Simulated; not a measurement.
## Worked example: self-consistent single point of GaAgSe2 (I-42d, 8 atoms in the cell) in the unnamed code

Level of theory: LDA (PW92), default PAW files made with PBE (plane waves; the unnamed code).

The input file:

Unnamed-code input:
```yaml
crystal:
  lattice:
    - [-2.943575, 2.943575, 5.458399]
    - [2.943575, -2.943575, 5.458399]
    - [2.943575, 2.943575, -5.458399]
  atoms:
    - { symbol: Ga, position: [0.250000, 0.750000, 0.500000] }
    - { symbol: Ga, position: [0.500000, 0.500000, 0.000000] }
    - { symbol: Ag, position: [0.000000, 0.000000, 0.000000] }
    - { symbol: Ag, position: [0.750000, 0.250000, 0.500000] }
    - { symbol: Se, position: [0.593360, 0.625000, 0.468360] }
    - { symbol: Se, position: [0.375000, 0.843360, 0.968360] }
    - { symbol: Se, position: [0.156640, 0.125000, 0.531640] }
    - { symbol: Se, position: [0.875000, 0.406640, 0.031640] }
basis:
  ecutwfc: 420.0 eV
kpoints:
  mp_grid: { grid: [4, 4, 4] }
hamiltonian:
  xc: lda
  pseudopotentials: { kind: paw }
scf:
  occupations: { method: gaussian, width: 0.02 eV }
output:
  forces: true
  eigenvalues: true
  stress: true
```

Output (repeated stretches shortened):

```
WARN dft: RAYON_NUM_THREADS=1 ignored (pool sized by the plan → 1); use --threads N
Pseudopotentials: kind: paw
Pseudopotential: Ga, paw, valence charge 13
Pseudopotential: Ag, paw, valence charge 19
Pseudopotential: Se, paw, valence charge 16
Crystal: 8 atoms, lattice volume = 189.180 Å³
Basis set: ecut = 420 eV, 3683 PW (Γ)
Bands: 77, of which v1, the nominal top of the filled ones, is band 64 counted from 1 (63 counted from 0)
Symmetry: 8 space group operations
Space group: I-42d (ITA 122), of the structure as read, at distance tolerance 5.7e-5 Å
k-points: 13 of 64 (time reversal used)
PAW frozen core: Ga, regenerated for the run's functional, and the local potential with it
PAW frozen core: Ag, regenerated for the run's functional, and the local potential with it
PAW frozen core: Se, regenerated for the run's functional, and the local potential with it
Initial density: superposition of atomic densities (neutral atoms: chi_scale 0, normalization atom), corrected by the library's trained network
Initial wavefunctions: pseudopotential atomic-orbital guess
Eigensolver: davidson
Functional: x = slater, c = lda
SCF iter   1: F=—  HF=-43866.423559 eV  |F-HF|=—  |Δ(HF+E_count)|=         —  Δρ=7.31e-3  dr2=8.04e-2  ethr=1.77e-3  ⟨swp⟩=5.8  Hψ=3353  notcnv=0  defer=2
all-band conjugate gradients solve this SCF's bands
preconditioner: auto → Resta (q_TF=auto, 2.556 Å⁻¹)
SCF iter   2: F=—  HF=-43866.405918 eV  |F-HF|=—  |Δ(HF+E_count)|=   1.76e-2  Δρ=2.90e-3  dr2=7.90e-3  ethr=6.28e-5  ⟨swp⟩=2.2  Hψ=2037  notcnv=0  defer=98
SCF iter   3: F=—  HF=-43866.404435 eV  |F-HF|=—  |Δ(HF+E_count)|=   1.48e-3  Δρ=1.41e-3  dr2=2.15e-3  ethr=6.17e-6  ⟨swp⟩=1.2  Hψ=905  notcnv=0  defer=98
SCF iter   4: F=—  HF=-43866.404042 eV  |F-HF|=—  |Δ(HF+E_count)|=   3.93e-4  Δρ=1.61e-4  dr2=7.29e-5  ethr=1.68e-6  ⟨swp⟩=2.3  Hψ=1302  notcnv=0  defer=98
SCF iter   5: F=—  HF=-43866.404017 eV  |F-HF|=—  |Δ(HF+E_count)|=   2.56e-5  Δρ=7.47e-5  dr2=1.28e-5  ethr=5.70e-8  ⟨swp⟩=2.0  Hψ=1631  notcnv=0  defer=98
SCF iter   6: F=—  HF=-43866.404018 eV  |F-HF|=—  |Δ(HF+E_count)|=   1.34e-6  Δρ=2.91e-5  dr2=1.73e-6  ethr=9.98e-9  ⟨swp⟩=2.0  Hψ=1629  notcnv=0  defer=98
SCF iter   7: F=—  HF=-43866.404018 eV  |F-HF|=—  |Δ(HF+E_count)|=   8.96e-8  Δρ=1.38e-5  dr2=3.41e-7  ethr=1.35e-9  ⟨swp⟩=2.0  Hψ=1371  notcnv=0  defer=98
SCF iter   8: F=-43866.404018 eV  HF=-43866.404018 eV  |F-HF|=1.10e-8  |Δ(HF+E_count)|=   3.98e-8  Δρ=3.65e-6  dr2=2.59e-8  ethr=7.81e-11  ⟨swp⟩=8.9  Hψ=4475  notcnv=0
SCF 1 converged in 8 iterations: F = -43866.404018 eV  dr2 = 2.59e-8
SCF converged after 8 iterations
Free energy (F): -43866.404018 eV
Harris-Foulkes:  -43866.404018 eV  (|F-HF|=1.10e-8)
Internal energy: -43866.404018 eV  (E = F + TS)
E sigma→0 (E₀):  -43866.404018 eV
Fermi energy:    8.384315 eV
--- Per-component energies (eV) ---
  E_band       = -2423.624194
  E_kinetic    = 1767.458632
  E_local      = -20300.409632  (includes V_loc(G=0)·N_el)
  E_nonlocal   = -1324.076851
  E_hartree    = 9611.176043
  E_xc         = -918.434423
  E_vxc        = -979.343757  (∫ρ·V_xc dr)
  E_paw        = -18680.127363  (= ΣΔE_a)
  E_vpaw       = -809.609163  (= ΣTr[D̂ρ^β])
  E_aug_tail   = -0.002172  (compensation charges beyond the density's cutoff)
  E_ewald      = -14035.764276
  E_core_change = 13.776024  (= ΣΔE_core)
  E_smearing   = -0.000000  (= −TS)
  E_closure    = -0.000000  (closes the sum)
  Σ components = -43866.404018   (vs F -43866.404018, Δ=0.00e0)
--- Forces (eV/Å), atoms counted from 1 ---
  atom   1  Ga    -0.00000000    -0.00000000     0.00000000
  atom   2  Ga    -0.00000000    -0.00000000     0.00000000
  atom   3  Ag    -0.00000000     0.00000000     0.00000000
  atom   4  Ag    -0.00000000    -0.00000000     0.00000000
  atom   5  Se     0.00000000     0.41122078    -0.00000000
  atom   6  Se     0.41122078     0.00000000     0.00000000
  atom   7  Se     0.00000000    -0.41122078     0.00000000
  atom   8  Se    -0.41122078    -0.00000000     0.00000000
  max |Σ_I F_I| component: 7.86e-18 eV/Å
--- Stress (GPa, compression-positive) ---
       -0.420480       0.000000       0.000000
        0.000000      -0.420480       0.000000
        0.000000       0.000000      -0.156785
  P = ⅓ Tr σ = -0.3326 GPa (-3.326 kbar)
  The stress holds the Pulay correction. Without it, at fixed plane waves, as pw.x and ABINIT print it: P = -0.3620 GPa
--- Band table (eV; the first three rows and the last of 13) ---
  k-point 0: bands = ["-82.4835", "-82.4835", "-46.0700", "-46.0691", "-46.0506", "-46.0506", "-46.0501", "-46.0501", "-39.4932", "-39.4932", "-39.4932", "-39.4932", "-39.4903", "-39.4901", "-39.4900", "-39.4900", "-39.4335", "-39.4334", "-39.4334", [...]
  k-point 1: bands = ["-82.4835", "-82.4835", "-46.0698", "-46.0692", "-46.0505", "-46.0505", "-46.0502", "-46.0502", "-39.4932", "-39.4932", "-39.4932", "-39.4931", "-39.4902", "-39.4901", "-39.4900", "-39.4900", "-39.4335", "-39.4334", "-39.4334", [...]
  k-point 2: bands = ["-82.4835", "-82.4835", "-46.0695", "-46.0695", "-46.0503", "-46.0503", "-46.0503", "-46.0503", "-39.4932", "-39.4932", "-39.4931", "-39.4931", "-39.4901", "-39.4901", "-39.4901", "-39.4901", "-39.4335", "-39.4335", "-39.4334", [...]
  k-point 12: bands = ["-82.4835", "-82.4835", "-46.0695", "-46.0695", "-46.0506", "-46.0506", "-46.0500", "-46.0500", "-39.4932", "-39.4932", "-39.4932", "-39.4932", "-39.4902", "-39.4902", "-39.4900", "-39.4900", "-39.4335", "-39.4335", [...]
```

The run converged in 8 iterations.

The starting cell comes from a database of computed structures (which also holds hypothetical and non-ambient phases and stackings), without a prior relaxation at this level. Its lattice was rescaled by a random factor within 2.5 % of one. The unnamed code's pressure includes its estimate of the finite-basis (Pulay) stress.
